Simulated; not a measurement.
A stack in vacuum: 3 layers of InSe, started at antiparallel, no shift (facing atoms over hollows or bridges).

Methods: PBE+D3(BJ) (plane waves to 420 eV, PAW); PBE+D3(BJ) with spin-orbit coupling (plane waves to 420 eV, PAW). Geometries and values that name no level are of the first. Values not marked SOC have no spin–orbit coupling; PBE gaps are too small against experiment. Its k-point mesh 9×9×1, Fermi–Dirac width 0.01 eV. A dipole correction is on.

Q: Predict its spacing and gap.

A: 
- gap between facing atomic planes = 3.02, 3.02 Å
- step of the vacuum level across the stack (top less bottom) = 0.00 eV
- PBE gap over the mesh and listed points off it = 0.85 eV, indirect (lowest direct gap 0.90 eV)
- valence and conduction edges under the vacuum level of the lower face = 5.53 and 4.68 eV
- PBE+SOC gap at the same geometry = 0.84 eV
